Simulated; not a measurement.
# Effective masses and thermopower of ZnO under load (space group R3m)

Input:

```yaml
crystal:
  lattice:
    - [-0.02407, 2.25873, 2.25873]
    - [2.25873, -0.02407, 2.25873]
    - [2.25873, 2.25873, -0.02407]
  atoms:
    - { symbol: Zn, position: [0.00130, 0.00130, 0.00130] }
    - { symbol: O, position: [0.74870, 0.74870, 0.74870] }
```

All values below come from PBEsol with spin-orbit coupling, rigid bands (plane waves, PAW). Condition of this run: uniaxial stress along [111] of 2 GPa (compression positive) (the target of the relaxation). How the cell was made: cell and atoms relaxed with PBEsol, then loaded as said.

```yaml
band_gap: 0.57 eV
electron conductivity mass (300 K, dilute): 0.139 mₑ
hole conductivity mass (300 K, dilute): 1.72 mₑ
effective density of states N_c (300 K): 1.2e18 cm⁻³
effective density of states N_v (300 K): 7.9e19 cm⁻³
density_of_states_mass_electrons: 0.132 mₑ
density_of_states_mass_holes: 2.1 mₑ
Seebeck coefficient, n-type 1e19 cm⁻³, 300 K: -85 μV/K
best n-type power factor at 300 K for τ = 10 fs (best axis; densities from 1e16 to 1e21 cm⁻³ tried, whether or not they can be reached): 1.33 μW/(cm·K²) at 3e18 cm⁻³
Seebeck coefficient, p-type 1e19 cm⁻³, 300 K: 459 μV/K
```

Rigid bands; masses and Seebeck coefficients take one relaxation time τ for all states and one kind of carrier; polarons and phonon drag are left out.

ZnO under load (space group R3m) is not the form stable at room temperature and pressure; it is a metastable, high-pressure, high- or low-temperature or hypothetical form.
